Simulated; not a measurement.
# Bare Ag wire along [111], 19 atoms a period

Calculation: PBE (plane waves to 420 eV, PAW). Mesh 1×1×10. No spin polarisation. One-dimensional cell, images about 11 Å apart. An idealised model, cut from the bulk lattice. Symmetry and one short period hold its shape; lower forms weren't sought. Values not marked SOC lack spin–orbit coupling. Buckling under compression is shut out by symmetry and the short period.

| Item | Value |
|---|---|
| period along the axis (19 atoms) | 6.949 Å |
| largest distance between nuclei across the axis | 6.52 Å |
| energy over the bulk Ag | +533 meV/atom |
| PBE gap | none (under 0.01 eV) |
| crossings of the Fermi level between Γ and the zone edge (49 points) | 6, each for both spins (ideal conductance 6 × 2e²/h) |
| work function (PBE) | 4.20 eV |
| axial stiffness dF/dε | 42 nN |

```xyz
19
Lattice="18.0000 0.0000 0.0000 0.0000 17.0000 0.0000 0.0000 0.0000 6.9492" Properties=species:S:1:pos:R:3 pbc="T T T"
Ag     5.7409     8.5000     4.6610
Ag     6.4902     7.0509     6.9492
Ag     6.4902     9.9491     6.9492
Ag     7.3705     5.6775     2.2882
Ag     7.2450     8.5000     2.3280
Ag     7.3705    11.3225     2.2882
Ag     8.1225     6.9801     4.6212
Ag     8.1225    10.0199     4.6212
Ag     9.0000     5.6018     6.9492
Ag     9.0000     8.5000     0.0000
Ag     9.0000    11.3982     0.0000
Ag     9.8775     6.9801     2.3280
Ag     9.8775    10.0199     2.3280
Ag    10.6295     5.6775     4.6609
Ag    10.7550     8.5000     4.6211
Ag    10.6295    11.3225     4.6609
Ag    11.5098     7.0509    -0.0001
Ag    11.5098     9.9491    -0.0001
Ag    12.2591     8.5000     2.2881
```
